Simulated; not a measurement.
The slab is Si(100) 2x1 dimer surface, one row of 4 dimers, 5 layers, bottom layer H-capped and fixed, every top atom capped by H; cell 7.7 x 15.3 Å; two neighbouring H replaced by NH2; about 5 Å thick over the host's atoms, 24 atoms held; the lower dihydride is canted and the layers over it are shifted sideways by a few tenths of an Å, alike in all states. Computed with PBE-D3(BJ) (plane waves to 420 eV, PAW). Sampling: 2x1x1 k points. The slab states were run without spin polarisation. No spin-orbit coupling. No Hubbard U. Results hold for this slab, coverage and mesh. All energies are electronic energies at 0 K, without vibrations. Each state was relaxed from one prepared geometry.

One NH3 a cell is brought to the surface left by an earlier step (TaCl5 exchanges a ligand with a surface N-H group and HCl forms), after HCl has left. In the relaxed result the surface N bound to Ta carries no H, and the neighbouring surface N carries three (one across the cell edge): a proton has passed from one to the other, and the adsorption energy holds for this state. Atoms near the molecule:

| atom | x (Å) | y (Å) | z (Å) |
|---|---|---|---|
| N(62) | 4.515 | 8.267 | 9.192 |
| H(64) | 2.224 | 8.344 | 9.867 |
| N(65) | 9.006 | 8.310 | 9.329 |
| H(66) | 8.413 | 9.103 | 9.655 |
| H(67) | 8.471 | 7.477 | 9.657 |
| Ta(a0) | 5.023 | 8.192 | 10.924 |
| Cl(a2) | 6.735 | 9.936 | 10.808 |
| Cl(a3) | 3.567 | 6.450 | 11.658 |
| Cl(a4) | 6.779 | 6.506 | 10.647 |
| Cl(a5) | 3.512 | 9.813 | 11.815 |
| N(b0) | 5.820 | 8.101 | 13.220 |
| H(b1) | 5.048 | 7.937 | 13.867 |
| H(b2) | 6.497 | 7.343 | 13.332 |
| H(b3) | 6.279 | 8.975 | 13.481 |

Q: What is the adsorption energy against the free NH3 and the slab before, and how much of it is dispersion?

A: -1.04 eV (negative: bound); the D3 term gives -0.18 eV of it. Bonds to the surface: Ta(a0)-N(b0) 2.43 Å.

Here TaCl5 is the monomer.
